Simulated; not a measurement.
Take ZrO₂ (space group P4_2/nmc, No. 137) as the base.

```xyz
6
Lattice="3.6210 0.0000 0.0000 0.0000 3.6210 0.0000 0.0000 0.0000 5.2829" Properties=species:S:1:pos:R:3 pbc="T T T"
Zr     0.0000     0.0000     0.0000
Zr     1.8105     1.8105     2.6415
O      0.0000     1.8105     1.0183
O      0.0000     1.8105     3.6598
O      1.8105     0.0000     1.6231
O      1.8105     0.0000     4.2646
```

Cartesian axes are those of the cell as printed.

Level of theory: PBE, no SOC.

Base values:

- Electron mass = 2.3 mₑ along c, 0.61 mₑ across (at Γ)

Perturbation: a pure shear with ε_xz = ε_zx = 0.0040; the atoms relax in the strained cell.

Problem. What does the calculation give for the stress, largest internal atomic displacement and electron mass after the change?

Solution. The stress (xx, yy, zz, yz, xz, xy; compression positive) amounts to (0.05, 0.01, 0.03, 0.00, -0.07, 0.00) GPa; the largest internal atomic displacement is 0.012 Å; the electron mass goes from 2.3 mₑ along c, 0.61 mₑ across (at Γ) to 2.3 mₑ along z, 0.61 mₑ across (at Γ).

The levels and masses belong to the bands next to the band gap. Masses are band curvatures over ±0.01 Å⁻¹ around the edge. Whether these cells are dynamically stable was not tested. This is not the structure that ZrO2 has at room temperature and ambient pressure.
